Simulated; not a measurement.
Start of a relaxation of (SiC)7/(GaN)7 wurtzite (11-20) superlattice on GaN (SiC held in this type, which need not be the stable form):

```
CELL_PARAMETERS angstrom
      5.57390     0.00000     0.00000
      0.00000     5.24372     0.00000
      0.00000     0.00000    21.78617
ATOMIC_POSITIONS crystal
  Si 0.00000 0.00000 0.00000
  C  0.00000 0.37600 0.00000
  Si 0.66667 0.50000 0.00000
  C  0.66667 0.87600 0.00000
  Si 0.50000 0.00000 0.06900
  C  0.50000 0.37600 0.06900
  Si 0.16667 0.50000 0.06900
  C  0.16667 0.87600 0.06900
  Si 0.00000 0.00000 0.13800
  C  0.00000 0.37600 0.13800
  Si 0.66667 0.50000 0.13800
  C  0.66667 0.87600 0.13800
  Si 0.50000 0.00000 0.20700
  C  0.50000 0.37600 0.20700
  Si 0.16667 0.50000 0.20700
  C  0.16667 0.87600 0.20700
  Si 0.00000 0.00000 0.27600
  C  0.00000 0.37600 0.27600
  Si 0.66667 0.50000 0.27600
  C  0.66667 0.87600 0.27600
  Si 0.50000 0.00000 0.34500
  C  0.50000 0.37600 0.34500
  Si 0.16667 0.50000 0.34500
  C  0.16667 0.87600 0.34500
  Si 0.00000 0.00000 0.41400
  C  0.00000 0.37600 0.41400
  Si 0.66667 0.50000 0.41400
  C  0.66667 0.87600 0.41400
  Ga 0.50000 0.00000 0.48543
  N  0.50000 0.37600 0.48543
  Ga 0.16667 0.50000 0.48543
  N  0.16667 0.87600 0.48543
  Ga 0.00000 0.00000 0.55929
  N  0.00000 0.37600 0.55929
  Ga 0.66667 0.50000 0.55929
  N  0.66667 0.87600 0.55929
  Ga 0.50000 0.00000 0.63314
  N  0.50000 0.37600 0.63314
  Ga 0.16667 0.50000 0.63314
  N  0.16667 0.87600 0.63314
  Ga 0.00000 0.00000 0.70700
  N  0.00000 0.37600 0.70700
  Ga 0.66667 0.50000 0.70700
  N  0.66667 0.87600 0.70700
  Ga 0.50000 0.00000 0.78086
  N  0.50000 0.37600 0.78086
  Ga 0.16667 0.50000 0.78086
  N  0.16667 0.87600 0.78086
  Ga 0.00000 0.00000 0.85471
  N  0.00000 0.37600 0.85471
  Ga 0.66667 0.50000 0.85471
  N  0.66667 0.87600 0.85471
  Ga 0.50000 0.00000 0.92857
  N  0.50000 0.37600 0.92857
  Ga 0.16667 0.50000 0.92857
  N  0.16667 0.87600 0.92857
```

Method: PBE (plane waves to 420 eV, PAW). Spin–orbit coupling is left out. Its k-point mesh 4×5×1, Fermi–Dirac width 0.01 eV.

Held fixed: cell quantities a, b, angles; free forces relaxed under 0.02 eV/Å.

Question: What does it relax into, and how much energy is released?

Answer: The energy falls by 1.107 eV, and the end has space group Pmc2_1, which the start had and the run cannot lower.

```
CELL_PARAMETERS angstrom
      5.57390     0.00000     0.00000
      0.00000     5.24372     0.00000
      0.00000     0.00000    21.94057
ATOMIC_POSITIONS crystal
  Si 0.99854 0.99235 0.99828
  C  0.98620 0.35766 0.99992
  Si 0.66813 0.49235 0.99828
  C  0.68046 0.85766 0.99992
  Si 0.50307 0.98591 0.06748
  C  0.49322 0.36086 0.06655
  Si 0.16360 0.48591 0.06748
  C  0.17344 0.86086 0.06655
  Si 0.00093 0.98674 0.13699
  C  0.99584 0.36159 0.13748
  Si 0.66574 0.48674 0.13699
  C  0.67083 0.86159 0.13748
  Si 0.50094 0.98637 0.20700
  C  0.49581 0.36125 0.20700
  Si 0.16573 0.48637 0.20700
  C  0.17085 0.86125 0.20700
  Si 0.00093 0.98674 0.27701
  C  0.99584 0.36159 0.27652
  Si 0.66574 0.48674 0.27701
  C  0.67083 0.86159 0.27652
  Si 0.50307 0.98591 0.34652
  C  0.49322 0.36086 0.34745
  Si 0.16360 0.48591 0.34652
  C  0.17344 0.86086 0.34745
  Si 0.99854 0.99235 0.41572
  C  0.98620 0.35766 0.41408
  Si 0.66813 0.49235 0.41572
  C  0.68046 0.85766 0.41408
  Ga 0.50283 0.00445 0.48540
  N  0.51103 0.39169 0.48451
  Ga 0.16384 0.50445 0.48540
  N  0.15563 0.89169 0.48451
  Ga 0.99622 0.01469 0.56004
  N  0.00466 0.39141 0.56102
  Ga 0.67044 0.51469 0.56004
  N  0.66201 0.89141 0.56102
  Ga 0.49798 0.01525 0.63384
  N  0.50211 0.39192 0.63331
  Ga 0.16869 0.51525 0.63384
  N  0.16455 0.89192 0.63331
  Ga 0.99844 0.01534 0.70700
  N  0.00160 0.39195 0.70700
  Ga 0.66823 0.51534 0.70700
  N  0.66507 0.89195 0.70700
  Ga 0.49798 0.01525 0.78016
  N  0.50211 0.39192 0.78069
  Ga 0.16869 0.51525 0.78016
  N  0.16455 0.89192 0.78069
  Ga 0.99622 0.01469 0.85396
  N  0.00466 0.39141 0.85298
  Ga 0.67044 0.51469 0.85396
  N  0.66201 0.89141 0.85298
  Ga 0.50283 0.00445 0.92860
  N  0.51103 0.39169 0.92949
  Ga 0.16384 0.50445 0.92860
  N  0.15563 0.89169 0.92949
```
